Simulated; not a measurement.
A run: MoS2 with a change (one layer a cell, next layer shifted by a/√3 one way, start R3m); r2SCAN+rVV10, PAW, 500 eV (no spin-orbit coupling), earlier PAW set.

Input:

Input:
```yaml
crystal:
  lattice:
    - [1.5877011413, 0.9166596813, 6.1946151106]
    - [-1.5877011413, 0.9166596813, 6.1946151106]
    - [0, -1.8333193627, 6.1946151106]
  atoms:
    - { symbol: S, position: [0.3330695079, 0.3330695079, 0.3330695079] }
    - { symbol: Mo, position: [0.7500802906, 0.7500802906, 0.7500802906] }
    - { symbol: S, position: [0.500377414, 0.500377414, 0.500377414] }
basis: { ecutwfc: 500, ecutrho_ratio: 4, xc_grid: 4, fft_grid_basis: typed }
kpoints: { mp_grid: { grid: [12, 12, 12] } }
hamiltonian:
  xc: r2scan
  dispersion: rvv10
  pseudopotentials: { paw: { folder: ./paw }, kind: paw }
scf: { occupations: { method: fermi_dirac, width: 0.05 }, convergence: { dr2_threshold: 0.0000000003 } }
output: { forces: true, stress: true }
checkpoint: { write: state.ck, write_every: 1000 }
```

Output (explanatory and most iteration lines left out):

```
Pseudopotential: S, paw, valence charge 6
Pseudopotential: Mo, paw, valence charge 14
Crystal: 3 atoms, lattice volume = 54.093 Å³
Basis set: ecut = 500 eV, 1379 PW (Γ), exchange–correlation on 192×192×192 points (64 copies of the dense FFT grid, shifted against one another)
Bands: 17, of which v1, the nominal top of the filled ones, is band 13 counted from 1 (12 counted from 0)
Symmetry: 6 space group operations
Space group: R3m (ITA 160), of the structure as read, at distance tolerance 3.8e-5 Å
k-points: 189 of 1728 (time reversal used)
Functional: x = r2scan, c = r2scan + rvv10(b = 11.95, C = 0.0093); τ floored in thin density (d = 2e-4 eV/Å³)
SCF iter   1: F=—  HF=-6780.179753 eV  |F-HF|=—  |Δ(HF+E_count)|=         —  Δρ=6.27e-2  dr2=2.60e0  dr2_τ=1.39e-1  ethr=3.10e-3  ⟨swp⟩=6.3  Hψ=19168  notcnv=0
SCF iter   2: F=—  HF=-6779.876166 eV  |F-HF|=—  |Δ(HF+E_count)|=   3.04e-1  Δρ=4.17e-2  dr2=1.99e0  dr2_τ=2.64e-1  ethr=3.10e-3  ⟨swp⟩=3.0  Hψ=8681  notcnv=0
SCF 1 converged in 11 iterations: F = -6779.622428 eV  dr2 = 2.74e-10
SCF converged after 11 iterations
Free energy (F): -6779.622428 eV
Internal energy: -6779.622428 eV  (E = F + TS)
E sigma→0 (E₀):  -6779.622428 eV
Entropy (-TS):   -0.000000 eV (-0.000 meV/atom)
Fermi energy:    11.106259 eV
--- Forces (eV/Å), atoms counted from 1 ---
  atom   1  S      0.00000000    -0.00000000     0.00013115
  atom   2  Mo     0.00000000    -0.00000000     0.00000215
  atom   3  S     -0.00000000     0.00000000    -0.00012763
--- Stress (GPa, compression-positive) ---
       -0.000323       0.000000       0.000000
        0.000000      -0.000323      -0.000000
        0.000000      -0.000000       0.003971
  P = ⅓ Tr σ = 0.0011 GPa (0.011 kbar)
```

Whether these cells are dynamically stable was not tested. The cell was made from MoS2 in the 2H-MoS2 type structure (space group P6_3/mmc, No. 194; layered, stacked along the Cartesian z axis) by this change: the layers are restacked (one layer a cell, next layer shifted by a/√3 one way, start R3m; a/√3 is a third of the long diagonal of a hexagonal layer's cell, and shifts in brackets are in units of the in-plane vectors) and relaxed.
